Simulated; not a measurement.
Cell and atoms of molten Ti₁₆Si₃₂: The frame is taken from the liquid, at a set temperature of 2600 K (mean kinetic temperature of the stretch 2646 K), run with the CHGNet potential and a short-range wall. The volume is set by the preparation, not predicted. It is a model cell: composition and starting density were chosen by hand, and all elements were melted together. Levels lie close to the Fermi energy in this frame, and no moments were tried. The stretch lasted under a few ps.

```
TiSi2
1.0
    9.08108     0.00000     0.00000
    0.00000     9.08108     0.00000
    0.00000     0.00000     9.08108
Ti Si
16 32
Direct
  0.53465   0.82343   0.30429
  0.84021   0.25206   0.57021
  0.91171   0.85706   0.16400
  0.73623   0.79075   0.70635
  0.29141   0.14869   0.58332
  0.80027   0.11739   0.98043
  0.14225   0.42408   0.88660
  0.41087   0.92941   0.79597
  0.83089   0.44337   0.10844
  0.33159   0.54375   0.49107
  0.58227   0.59110   0.04141
  0.14209   0.80274   0.64192
  0.90243   0.63381   0.92176
  0.11446   0.16151   0.10580
  0.97299   0.56404   0.64528
  0.50317   0.07956   0.08552
  0.34002   0.64386   0.23248
  0.64328   0.84974   0.99063
  0.98722   0.43261   0.38182
  0.12449   0.36930   0.59778
  0.27596   0.91371   0.45830
  0.12693   0.70900   0.36597
  0.34055   0.17567   0.92206
  0.35599   0.80954   0.05565
  0.69788   0.47392   0.60996
  0.66380   0.10221   0.28583
  0.87870   0.15719   0.20552
  0.72852   0.55630   0.36168
  0.11730   0.11209   0.77440
  0.95196   0.90705   0.89985
  0.65901   0.05547   0.78519
  0.62243   0.28585   0.91030
  0.40151   0.37411   0.72066
  0.27938   0.66553   0.80050
  0.44494   0.75306   0.57960
  0.23174   0.28010   0.31645
  0.85896   0.36620   0.83625
  0.82035   0.86251   0.41722
  0.12057   0.70431   0.05541
  0.11961   0.46738   0.17224
  0.30511   0.98900   0.22475
  0.54129   0.31333   0.52112
  0.37392   0.35420   0.12504
  0.57154   0.04563   0.54150
  0.03717   0.04599   0.37912
  0.60990   0.31627   0.22357
  0.54050   0.58341   0.75827
  0.90782   0.00191   0.63428
```

Level of theory: PBE, scalar-relativistic without spin-orbit coupling (plane waves to 420 eV, PAW). Sampling: one k-point at (1/4, 1/4, 1/4); Fermi-Dirac width 0.1 eV; no spin polarisation. One k-point is coarse where levels lie close to the Fermi energy, as here: forces can move by some tenths of an eV/Å on a denser mesh.

Task: What static pressure (without the ions' kinetic part) does the frame have on this sampling and cutoff?

Result: 7.42 GPa

Task: Which atoms bear the largest forces, and how large is the r.m.s. force component?

Result: Si26 (5.67 eV/Å along [0.04, -0.86, 0.50]), Si27 (4.13 eV/Å along [0.38, 0.47, 0.80]), Si46 (3.95 eV/Å along [-0.18, 0.97, -0.16]), Si23 (3.51 eV/Å along [-0.46, 0.44, -0.77]), Si32 (3.22 eV/Å along [-0.68, 0.72, 0.14]), Si42 (3.11 eV/Å along [-0.24, -0.54, -0.80]), Ti12 (3.02 eV/Å along [-0.68, 0.71, 0.18]), Si36 (2.98 eV/Å along [0.08, -0.23, 0.97]). The r.m.s. component is 1.30 eV/Å.
